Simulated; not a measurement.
The reference is Ag2O (space group Pn-3m, No. 224).

```
Ag2O
1.0
    4.81239     0.00000     0.00000
    0.00000     4.81239     0.00000
    0.00000     0.00000     4.81239
Ag O
4 2
Cartesian
  3.60929   1.20310   3.60929
  1.20310   3.60929   3.60929
  3.60929   3.60929   1.20310
  1.20310   1.20310   1.20310
  0.00000   0.00000   0.00000
  2.40619   2.40619   2.40619
```

Cartesian axes are those of the cell as printed.

Calculations: Kohn–Sham DFT with the PBE functional, run with PAW and 420 eV plane waves, scalar-relativistic without spin-orbit coupling.

Base values:

Volume per atom: 18.58 Å³
Pressure: 0.0 GPa

Modification: compressive biaxial strain of 1.50 % in the plane normal to [111], as in epitaxy on a mismatched substrate; the out-of-plane cell vector and the atoms relax.

Q: What happens to the energy relative to the base, volume per atom and pressure?

A: The energy is nearly the same; the volume per atom falls by 0.04 Å³ to 18.54 Å³; the pressure (mean of the normal stresses, compression positive) is still 0.0 GPa.

No phonon test of stability was made. No Hubbard U is applied, and correlation can decide whether such a compound is a metal. The final runs are not spin-polarised.
